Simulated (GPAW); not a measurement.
**Input and output of a self-consistent single point for ZnS (P6_3mc, 4 atoms in the cell) (GPAW)**

Method: PBE, GPAW PAW datasets PBE (gpaw-data 1.0.1) (plane waves; GPAW).

Input as run:

```python
from ase import Atoms
from ase.units import GPa
from gpaw import GPAW, PW

atoms = Atoms(['Zn', 'Zn', 'S', 'S'],
              cell=[[3.822700, 0.000000, 0.000000],
                    [-1.911350, 3.310555, 0.000000],
                    [0.000000, 0.000000, 6.260700]],
              positions=[[-0.000002, 2.207038, 0.000000],
                         [1.911352, 1.103517, 3.130350],
                         [-0.000002, 2.207038, 2.346510],
                         [1.911352, 1.103517, 5.476860]],
              pbc=True)

calc = GPAW(mode=PW(850),
            xc='PBE',
            kpts={'size': (7, 7, 4), 'gamma': True},
            occupations={'name': 'methfessel-paxton', 'width': 0.272, 'order': 1},
            nbands=-10,
            symmetry={'symmorphic': False, 'tolerance': 0.0005},
            maxiter=100)

atoms.calc = calc

energy = atoms.get_potential_energy()
print('Energy (eV):', round(energy, 6))
forces = atoms.get_forces()
print('Forces (eV/Ang):')
print(forces.round(5))
stress = atoms.get_stress()
print('Stress (GPa, Voigt):', (stress / GPa).round(4))
```

Output (repeated stretches shortened):

```
Input parameters:
  kpts: {gamma: True,
         size: (7, 7, 4)}
  maxiter: 100
  mode: {ecut: 850.0,
         name: pw}
  nbands: -10
  occupations: {name: methfessel-paxton,
                order: 1,
                width: 0.272}
  symmetry: {symmorphic: False,
             tolerance: 0.0005}
  xc: PBE

species:
  Zn:
    name: Zinc
    Z: 30.0
    valence: 12
    core: 18
    charge: 0.0
    file: Zn.PBE.gz

    # Using partial waves for Zn as LCAO basis

  S:
    name: Sulfur
    Z: 16.0
    valence: 6
    core: 10
    charge: 0.0
    file: S.PBE.gz

    # Using partial waves for S as LCAO basis

Reference energy: -119437.893101  # eV

Spin-paired calculation

Convergence criteria:
 Maximum [total energy] change in last 3 cyles: 0.0005 eV / valence electron
 Maximum integral of absolute [dens]ity change: 0.0001 electrons / valence electron
 Maximum integral of absolute [eigenst]ate change: 4e-08 eV^2 / valence electron
 Maximum number of scf [iter]ations: 100

Symmetries present (total): 12
Symmetries with fractional translations: 6
196 k-points: 7 x 7 x 4 Monkhorst-Pack grid + [0.000000,0.000000,1/8]
24 k-points in the irreducible part of the Brillouin zone
       k-points in crystal coordinates                weights
   0:     0.00000000    0.00000000    0.00000000          1/196
   1:     0.00000000    0.00000000    0.25000000          2/196
   2:     0.00000000    0.00000000    0.50000000          1/196
   [... 7 lines left out ...]
          ...
  23:     0.42857143    0.42857143    0.50000000          6/196

Wave functions: Plane wave expansion
  Cutoff energy: 850.000 eV
  Number of coefficients (min, max): 4422, 4486
  Pulay-stress correction: 0.000000 eV/Ang^3 (de/decut=0.000000)

Occupation numbers: Methfessel-Paxton:
  width: 0.2720  # eV
  order: 1

Eigensolver

Densities:
  Coarse grid: 27*27*48 grid
  Fine grid: 54*54*96 grid
  Total Charge: 0.000000

Density mixing:
  Method: separate
  Backend: pulay
  Linear mixing parameter: 0.05
  old densities: 5
  Damping of long wavelength oscillations: 50

Hamiltonian:
  XC and Coulomb potentials evaluated on a 54*54*96 grid
  External potential:
    NoExternalPotential

XC parameters: PBE with 2 nearest neighbor stencil

Number of atoms: 4
Number of atomic orbitals: 26
Number of bands in calculation: 28
Number of valence electrons: 36
Bands to converge: occupied

Density initialized from atomic densities
  26 bands from LCAO basis set
  2 bands from random numbers

Atomic positions and initial magnetic moments

Positions:
   0 Zn    -0.000002    2.207038    0.000000    ( 0.0000,  0.0000,  0.0000)
   1 Zn     1.911352    1.103517    3.130350    ( 0.0000,  0.0000,  0.0000)
   2 S     -0.000002    2.207038    2.346510    ( 0.0000,  0.0000,  0.0000)
   3 S      1.911352    1.103517    5.476860    ( 0.0000,  0.0000,  0.0000)

Unit cell:
           periodic     x           y           z      points  spacing
  1. axis:    yes    3.822700    0.000000    0.000000    27     0.1226
  2. axis:    yes   -1.911350    3.310555    0.000000    27     0.1226
  3. axis:    yes    0.000000    0.000000    6.260700    48     0.1304

  Lengths:   3.822700   3.822700   6.260700
  Angles:   90.000000  90.000000 120.000002

Effective grid spacing dv^(1/3) = 0.1313

     iter     time        total  log10-change:
                         energy   eigst   dens
iter:   1 --:--:--   -14.372405
iter:   2 --:--:--   -14.368479   -0.41  -1.17
iter:   3 --:--:--   -13.853692   -1.29  -1.21
iter:   4 --:--:--   -13.871784   -1.81  -1.49
iter:   5 --:--:--   -13.930257   -1.62  -1.62
iter:   6 --:--:--   -13.893797   -3.42  -2.26
iter:   7 --:--:--   -13.916249   -3.48  -2.37
iter:   8 --:--:--   -13.846065   -2.08  -2.29
iter:   9 --:--:--   -13.847069   -2.95  -3.08
iter:  10 --:--:--   -13.846634c  -4.39  -3.23
iter:  11 --:--:--   -13.846685c  -5.28  -3.34
iter:  12 --:--:--   -13.847245c  -4.08  -3.37
iter:  13 --:--:--   -13.846740c  -4.52  -3.31
iter:  14 --:--:--   -13.846714c  -5.32  -3.78
iter:  15 --:--:--   -13.846702c  -5.70  -4.01c
iter:  16 --:--:--   -13.846701c  -6.48  -4.58c
iter:  17 --:--:--   -13.846701c  -7.63c -4.79c

Converged after 17 iterations.

Dipole moment: (-0.000000, 0.000000, 3.425606) |e|*Ang

Energy contributions relative to reference atoms: (reference = -119437.893101)

Kinetic:        +21.800898
Potential:      -18.565008
External:        +0.000000
XC:             -17.251440
Entropy (-ST):   +0.003562
Local:           +0.166475
SIC:             +0.000000
--------------------------
Free energy:    -13.845514
Extrapolated:   -13.846701

Showing only first 2 kpts
 Kpt  Band  Eigenvalues  Occupancy
  0    16      3.72336    1.45464
  0    17      3.72338    1.45456
  0    18      5.88240   -0.00000
  0    19      6.79436   -0.00000

  1    16      3.58329    1.97774
  1    17      3.58331    1.97771
  1    18      6.77942   -0.00000
  1    19      6.94656   -0.00000

Fermi level: 3.79965

Gap: 2.159 eV
Transition (v -> c):
  (s=0, k=0, n=17, [0.00, 0.00, 0.00]) -> (s=0, k=0, n=18, [0.00, 0.00, 0.00])
No difference between direct/indirect transitions
Energy (eV): -13.846701

Forces in eV/Ang:
  0 Zn   -0.00000    0.00000    0.00765
  1 Zn   -0.00000   -0.00000    0.00765
  2 S     0.00000   -0.00000   -0.01201
  3 S     0.00000    0.00000   -0.01201

Stress tensor:
    -0.008577     0.000000     0.000000
    -0.000000    -0.008577     0.000000
     0.000000     0.000000    -0.009370
Stress (GPa, Voigt): [-1.3742 -1.3742 -1.5013  0.      0.      0.    ]
```

The run converged in 17 iterations. GPAW prints stress with tension positive.

The starting cell comes from a database of published, mostly measured structures (it also holds non-ambient and calculated ones), without a prior relaxation at this level. ZnS is a semiconductor: the log's gap of 2.159 eV, direct at Γ, separates the valence and conduction bands on this mesh, and PBE typically underestimates such gaps. The top valence levels at Γ are partly filled because the Fermi level was placed just above the valence band edge, not in mid-gap. Methfessel-Paxton smearing allows this, since its occupations can exceed 2 in lower levels and so make up the electron count. It is an artefact of the smearing, not a sign of a metal.

Cost on one core of a shared machine: roughly 90 s.
